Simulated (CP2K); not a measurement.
Variants of one calculation on Y2MgSe4 (Fd-3m, 14 atoms in the cell)

```xyz
14
Lattice="8.2276 0.0000 0.0000 4.1138 7.1253 0.0000 4.1138 2.3751 6.7178" Properties=species:S:1:pos:R:3 pbc="T T T"
Y      8.2276     2.3751     4.1986
Y     10.2845     5.9377     4.1986
Y      6.1707     5.9377     4.1986
Y      8.2276     4.7502     0.8397
Mg     4.1138     2.3751     1.6794
Mg     0.0000     0.0000     0.0000
Se    12.3414     7.1253     2.6095
Se     8.2276     7.0402     2.5493
Se    14.3245     8.2703     5.8480
Se    10.2107     3.6052     2.5493
Se    12.3414     4.8353     5.8480
Se     8.2276     4.7502     5.7878
Se    10.3582     8.2703     5.8480
Se     6.2444     3.6052     2.5493
```

Base run A: LDA (Pade form), GPW, TZVP-MOLOPT-SR-GTH basis, GTH-PADE potentials (GTH_POTENTIALS) in CP2K 2026.2, self-consistent single point.

Its settings: CUTOFF = 500 Ry; REL_CUTOFF = 50 Ry; SMEAR/METHOD = FERMI_DIRAC; ELECTRONIC_TEMPERATURE = 232.09 K; KPOINTS/SCHEME = MONKHORST-PACK 2 2 2; GAMMA_CENTERED = T; XC_FUNCTIONAL = PADE; Y/BASIS_SET = TZVP-MOLOPT-SR-GTH-q11; Y/POTENTIAL = GTH-PADE-q11; Mg/BASIS_SET = TZVP-MOLOPT-SR-GTH-q2; Mg/POTENTIAL = GTH-PADE-q2; Se/BASIS_SET = TZVP-MOLOPT-SR-GTH-q6; Se/POTENTIAL = GTH-PADE-q6; METHOD = GPW; EPS_DEFAULT = 1e-10; NGRIDS = 5; SCF_GUESS = ATOMIC; EPS_SCF = 1e-06; MAX_SCF = 100; ADDED_MOS = 16.

The starting cell comes from a database of computed structures (which also holds hypothetical and non-ambient phases and stackings), without a prior relaxation at this level. Values carry the incompleteness of an atom-centred basis.

ΔF is the free energy per atom less that of run A. 

Run A gave: pressure (GPa) -2.60; largest force (eV/Å) 0.396; gap on the mesh (eV) 1.027.

Runs:
- B: ADDED_MOS: 16 → 32
- C: CUTOFF: 500 Ry → 880 Ry
- D: KPOINTS/SCHEME: MONKHORST-PACK 2 2 2 → MACDONALD 2 2 2 0.25 0.25 0; GAMMA_CENTERED: T → default
- E: CHOLESKY: default → OFF
- F: REL_CUTOFF: 50 Ry → 20 Ry
- G: SCF_GUESS: ATOMIC → RANDOM
- H: 1x1x1 supercell at the Gamma point; MAX_SCF: 100 → 30; ADDED_MOS: 16 → default; MIXING/METHOD: BROYDEN_MIXING → default; MIXING/ALPHA: 0.2 → default; MIXING/NBUFFER: 10 → default; SMEAR/METHOD: FERMI_DIRAC → default; and 5 further keys

Problem. What does run H change against A?

Solution. The free energy goes up by 386 meV/atom, the pressure goes from -2.60 to 0.00 GPa, the largest force goes from 0.396 to 0.496 eV/Å and the gap on the mesh goes from 1.027 to 0.836 eV.

```csv
run,ΔF (meV/atom),pressure (GPa),largest force (eV/Å),gap on the mesh (eV)
A,0.00,-2.60,0.396,1.027
B,0.00,-2.60,0.396,1.027
C,0.00,-2.60,0.396,1.027
D,-16.8,-2.80,0.400,1.653
E,0.00,-2.60,0.396,1.027
F,-0.30,-2.58,0.394,1.027
G,0.00,-2.60,0.396,1.027
H,385.9,0.00,0.496,0.836
```
